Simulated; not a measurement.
**By hand: surface energy of the Be(0001) slab, the mean of its two faces**

We look at the surface energy of the Be(0001) slab, the mean of its two faces. Reaction: 12 Be (hcp) → cell A.

A: a slab of Be (hcp, P6₃/mmc) cut along (0001), 12 atoms, hexagonal cell of 2.26 Å (4.4 Å²), symmetry P-3m1, 19.8 Å thick under 16 Å of vacuum, in-plane vectors held at the crystal's; planes from bottom to top: Be × 12; all atoms within 0.5 Å of the crystal's sites, so no reconstruction; spin state with PBE: run without spin.

Method: PAW, neutral cells at 0 K with nuclei at rest, on structures from PBE. The program runs with its default PAW set. Other levels take these structures. The lattices are those relaxed with PBE, so at other levels the solids can be strained, which adds to the spread. A dispersion term (D3(BJ), or D4 for r2SCAN) was computed beside these levels and is taken off wherever the name lacks it.

Total energies of the cells in eV, at zero smearing width. They compare only within one column; the weights balance every element.

| cell | atoms | weight | r2SCAN | PBE+D3(BJ) |
|---|---|---|---|---|
| A: Be(0001) slab | 12 | +1 | -1119.03001 | -1116.01697 |
| Be (hcp) | 2 | −6 | -186.67616 | -186.24001 |

r2SCAN: (-1119.03001) − 6 × (-186.67616) = 1.0270 eV; dividing by 2 × 4.440 Å² and converting at 16.022 J/m² per eV/Å² gives 1.85 J/m².

PBE+D3(BJ): (-1116.01697) − 6 × (-186.24001) = 1.4231 eV; dividing by 2 × 4.440 Å² and converting at 16.022 J/m² per eV/Å² gives 2.57 J/m².
